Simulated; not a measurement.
A computed series for SnSe2: response to strain

Start from SnSe₂ in the CdI2 type structure (space group P-3m1, No. 164; a = 3.794 Å, c = 5.742 Å; layered, stacked along the Cartesian z axis). Axes: x lies along a and z along c of the hexagonal cell.

Strains are applied to the cell and any free atomic positions relax; under biaxial strain the out-of-plane vector relaxes too; under stress the whole cell relaxes.

Levels (PAW, earlier PAW set): PBEsol-D3(BJ) (420 eV, no SOC); r2SCAN (500 eV, spin-orbit coupling left out); PBEsol+SOC (420 eV, spin-orbit coupling included).

Band gaps by level, all at the geometries relaxed with PBEsol-D3(BJ):

```csv
case,PBEsol-D3(BJ),r2SCAN,PBEsol+SOC
base,zero,0.37 eV,zero
"biaxial strain −4.57 %, plane normal [001], relaxed out of plane",0.13 eV,0.53 eV,0.05 eV
isotropic strain −2.36 %,zero,zero,zero
uniaxial strain ε_xx = −1.13 %,zero,0.35 eV,zero
uniaxial strain ε_yy = +1.23 %,zero,0.35 eV,zero
"uniaxial stress, 1 GPa tension along x",zero,0.25 eV,zero
```

Single points use the geometry relaxed with PBEsol-D3(BJ). A case with no gap was solved on a k-mesh chosen for an insulator, which is coarse for it. Differences between runs with and without spin-orbit coupling are approximate. Beyond what the load breaks, stability against distortions was not tested. The runs without spin-orbit coupling are not spin-polarised. Gaps under 0.05 eV, about the width of the smearing, are given as zero. The zero or small gap of SnSe2 can change with the level of theory.
